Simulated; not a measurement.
Spacing of the highest filled and lowest empty level at the zone centre in eight small model glasses of hand-chosen composition and density, fast-quenched (anions pushed apart in CHGNet runs), each at its PBE geometry (PBE-D3(BJ) for the two Ge cells), by PBE and by r2SCAN (plane waves, PAW). The cells are the first eight to finish that show no moments and no lower geometry on charging where those were tested, and have a gap at both levels; defect levels can set the spacings.

| cell | quench by | pressure (GPa) | levels at the gap | PBE (eV) | experiment, tabulated (eV) |
|---|---|---|---|---|---|
| Si45N60 | CHGNet | 0.1 | localised at both edges | 2.10 | - |
| Al30O48H6 | CHGNet | 0.0 | localised at the filled edge | 3.14 | - |
| Si24C40 | CHGNet | 0.7 | spread | 0.64 | - |
| In10Ga10Zn10O40 | CHGNet | 0.9 | localised at the filled edge | 0.74 | - |
| Ga28O42 | CHGNet | 0.0 | localised at the filled edge | 1.42 | - |
| Si16O24C12H32 | CHGNet | 0.0 | localised at the empty edge | 0.54 | - |
| Ge28Se28O3 | CHGNet | 0.2 | spread | 1.07 | - |
| Ge12As12S36 | CHGNet | 0.0 | spread | 1.36 | - |

### Question
What does r2SCAN give, and how does it move these values against PBE?

### Answer
Si45N60 2.51, Al30O48H6 3.74, Si24C40 0.71, In10Ga10Zn10O40 1.12, Ga28O42 1.89, Si16O24C12H32 0.77, Ge28Se28O3 1.27, Ge12As12S36 1.55 eV. It raises them by +0.07 to +0.60 eV. A straight line through the eight gives r2SCAN = 1.15 × PBE +0.10 eV, with a scatter of 0.10 eV.
